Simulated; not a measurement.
**Response to strain in Rh2Ge**

Base system: Rh$_{2}$Ge (space group Pnma, No. 62; a = 5.515 Å, b = 4.052 Å, c = 7.653 Å). Axes: x, y, z lie along a, b, c of the conventional cell.

Strains are applied to the cell and any free atomic positions relax; under biaxial strain the out-of-plane vector relaxes too; under stress the whole cell relaxes.

Calculations: plane-wave PAW DFT at the PBE level (unnamed code 420 eV), spin-orbit coupling left out, earlier PAW set.

Notes on the quantities. pressure: mean of the normal stresses, compression positive.

```json
[
 {"variant": "base", "pressure": "0.0 GPa", "volume per atom": "14.25 Å³"},
 {"variant": "biaxial strain −1.28 %, plane normal [001], relaxed out of plane", "pressure": "2.2 GPa", "volume per atom": "(withheld)"},
 {"variant": "biaxial strain −1.04 %, plane normal [001], relaxed out of plane", "pressure": "(withheld)", "volume per atom": "14.13 Å³"},
 {"variant": "uniaxial strain ε_yy = −3.11 %", "pressure": "(withheld)", "volume per atom": "13.81 Å³"},
 {"variant": "uniaxial strain ε_zz = +5.96 %", "pressure": "-10.1 GPa", "volume per atom": "15.10 Å³"},
 {"variant": "tensor shear ε_xy = −3.47 %", "pressure": "1.0 GPa", "volume per atom": "14.24 Å³"},
 {"variant": "tensor shear ε_xy = −2.20 %", "pressure": "0.4 GPa", "volume per atom": "14.25 Å³"},
 {"variant": "uniaxial stress, 1 GPa tension along z", "pressure": "–", "volume per atom": "14.27 Å³"}
]
```

Task: What belongs in the blanks?

Result: 
- biaxial strain −1.28 %, plane normal [001], relaxed out of plane, volume per atom: 14.10 Å³
- biaxial strain −1.04 %, plane normal [001], relaxed out of plane, pressure: 1.7 GPa
- uniaxial strain ε_yy = −3.11 %, pressure: 7.5 GPa

Stability under load was not tested beyond the relaxation. The final runs are not spin-polarised.
